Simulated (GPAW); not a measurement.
**Convergence study of the SCF threshold for Ge (R-3m, 2 atoms in the cell)**

```
CELL_PARAMETERS angstrom
      0.00000     2.84314     2.84314
      2.84314     0.00000     2.84314
      2.84314     2.84314     0.00000
ATOMIC_POSITIONS crystal
  Ge 0.00508 0.00508 0.00508
  Ge 0.25000 0.25000 0.25000
```

Computed with PBE, GPAW PAW datasets PBE (gpaw-data 1.0.1) (plane waves; GPAW 25.7.0).

Base settings: mode = pw; ecut = 600 eV; xc = PBE; kpts = 5 5 5; mesh shift (steps) = 0 0 0; occupations.name = fermi-dirac; occupations.width = 0.01 eV; nbands = -8; convergence.bands = -6; symmetry.symmorphic = false.

In this ladder: nbands = -10; convergence.bands = default. Moved along: convergence.density, convergence.eigenstates.

The mesh stays at the base's, so the ladder's end is converged at best in this setting alone.

Only quantities that move along the ladder and can be compared are tabulated.

The count of work is k-points × plane waves × bands × iterations; it is no time. 

The starting cell has typed, rounded lattice constants, without a prior relaxation at this level. Its lattice was rescaled by up to half a per cent. One atom was moved a little off its site on purpose. In the base run, with a pressure of about 3 GPa the cell is away from its equilibrium volume at this level.

Steps (convergence.energy): 0.01 eV/electron; 0.001 eV/electron; 0.0001 eV/electron; 1e-05 eV/electron; 1e-06 eV/electron; 1e-07 eV/electron; 1e-08 eV/electron; 1e-09 eV/electron; 1e-11 eV/electron; 1e-13 eV/electron.

**Question.** What is the coarsest convergence.energy that holds the forces within 0.005 eV/Å of the last step, with all finer ones?

**Answer.** 1e-05 eV/electron, at 0.16 of the last step's count of work; the step before is off by 0.008 eV/Å.

```csv
convergence.energy,largest difference of a force vector from the last step's (eV/Å),count of work / last
0.01 eV/electron,0.018,0.093
0.001 eV/electron,0.008,0.12
0.0001 eV/electron,0.008,0.13
1e-05 eV/electron,0.000,0.16
1e-06 eV/electron,0.000,0.16
1e-07 eV/electron,0.000,0.19
1e-08 eV/electron,0.000,0.28
1e-09 eV/electron,0.000,0.29
1e-11 eV/electron,0.000,0.39
1e-13 eV/electron,0.000,1.0
```
